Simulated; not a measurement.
KMgF3: response to strain

Start from KMgF₃ in the cubic perovskite structure (space group Pm-3m, No. 221; a = 4.054 Å).

Strains are applied to the cell and any free atomic positions relax.

All numbers come from PBE (PAW, no SOC).

Notes on the quantities. energy relative to the base: free energy F.

```tsv
isotropic strain (%)	energy relative to the base (meV/atom)
-3	24.9
-2.4	?
-1.8	8.6
-1.2	3.7
-0.6	0.9
0	0.0
```

Fit ΔE = Aε² + Bε³ (ε in %) to the rows shown and predict the withheld row.

Least squares on the printed values gives A = 2.47 and B = -0.099 meV/atom (largest residual 0.0 meV/atom); this predicts 15.6 meV/atom, and the run gives 15.6 meV/atom, in agreement.

No phonon test of stability was made.
